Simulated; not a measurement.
Response to strain in InP

The parent structure is InP in the zinc blende structure (space group F-43m, No. 216; a = 5.878 Å). Axes: x, y, z lie along the cube axes.

Strains are applied to the cell and any free atomic positions relax.

Level of theory: DFT with PBEsol, PAW potentials and a 420 eV plane-wave cutoff, no SOC.

Candidates:
(a) uniaxial strain ε_zz = +2.50 %
(b) uniaxial strain ε_zz = −2.50 %
(c) uniaxial strain ε_zz = −0.50 %
(d) uniaxial strain ε_zz = +3.00 %

For the base:

The band gap is 0.57 eV.

Problem. Order them by band gap, highest first.

Solution. (b) uniaxial strain ε_zz = −2.50 % (0.62 eV), (c) uniaxial strain ε_zz = −0.50 % (0.58 eV), (a) uniaxial strain ε_zz = +2.50 % (0.39 eV), (d) uniaxial strain ε_zz = +3.00 % (0.36 eV)

No phonon test of stability was made.
